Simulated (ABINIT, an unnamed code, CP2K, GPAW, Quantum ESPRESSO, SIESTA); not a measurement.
## ZnGa2Te4 (I-4, 7 atoms in the cell) computed with different codes at matched settings

Self-consistent single point.

```
Zn(GaTe2)2
1.0
   -2.98221     2.98221     5.91281
    2.98221    -2.98221     5.91281
    2.98221     2.98221    -5.91281
Zn Ga Te
1 2 4
Direct
  0.00000   0.00000   0.00000
  0.50000   0.50000   0.00000
  0.25000   0.75000   0.50000
  0.39751   0.89436   0.02697
  0.10564   0.13261   0.50315
  0.86739   0.37054   0.97303
  0.62946   0.60249   0.49685
```

All programs got the same cell, k-point mesh and kind of occupations (some realise fixed ones as a very narrow smearing) (in the unnamed code's words: kpoints.mp_grid.grid = 3 3 3; scf.occupations.method = fixed); potentials, basis and cutoffs are each program's usual ones.

| code | model | pressure (GPa) | largest force (eV/Å) | gap on the mesh (eV) | k-points | cutoff |
|---|---|---|---|---|---|---|
| CP2K | LDA (Pade form), GPW, DZVP-MOLOPT-SR-GTH basis, GTH-PADE potentials (GTH_POTENTIALS) | -0.68 | 0.171 | 1.085 | 14 | grid 600 Ry |
| ABINIT | LDA (PW92), PAW (JTH v2.0 LDA PAW) | -1.25 | 0.137 | 1.025 | 6 | 60 Ry |
| GPAW | LDA (Perdew-Wang 92), GPAW PAW datasets LDA (gpaw-data 1.0.1) | -1.44 | 0.134 | 1.043 | 6 | 800 eV |
| Quantum ESPRESSO | LDA (PZ), GBRV 1.5 ultrasoft (LDA) pseudopotentials | -1.25 | 0.163 | 1.026 | 6 | 50 Ry |
| SIESTA | LDA PW92, numerical atomic orbitals TZP, PseudoDojo LDA standard norm-conserving potentials (rewritten from UPF to PSML) | -0.77 | 0.350 | 1.029 | 14 | grid 350 Ry |
| unnamed code | LDA (PW92), PAW files made with PBE | -1.35 | 0.117 | 1.036 | 6 | 420 eV |

Gaps are read on the mesh.

The spread over the programs that give each value: pressure within 0.76 GPa; largest force within 0.233 eV/Å; gap on the mesh within 0.060 eV.

The starting cell comes from a database of computed structures (which also holds hypothetical and non-ambient phases and stackings), without a prior relaxation at this level. Its lattice was rescaled by a random factor within 2.5 % of one. On the unnamed code's run: Spin-orbit coupling is off.

Q: Why do the programs differ, and what cannot be compared?

A: Differences of this kind can come from the potentials, where these differ, and from what each basis and cutoff leave unconverged. The valence holds different numbers of electrons (CP2K 62, ABINIT 62, GPAW 42, Quantum ESPRESSO 82, SIESTA 110, the unnamed code 102). The zero of total energies and Fermi levels follows the potentials and each program's conventions, so they are not compared here. CP2K and SIESTA use small atom-centred bases, whose incompleteness enters pressures, forces and empty levels differently from a plane-wave cutoff. The unnamed code's pressure is given at a fixed set of plane waves, as the other plane-wave codes print theirs; with its correction for the finite basis it is -1.31 GPa. The same LDA comes in different parametrisations, which differ slightly. The programs reduce the same mesh by symmetry to different extents, which changes the work and not the result. In the force vectors, SIESTA (by 0.221) lies more than 0.08 eV/Å from the median of the plane-wave programs.

Left out of this page: FLEUR (with a known weakness of the program).

Keys are those of the unnamed code.
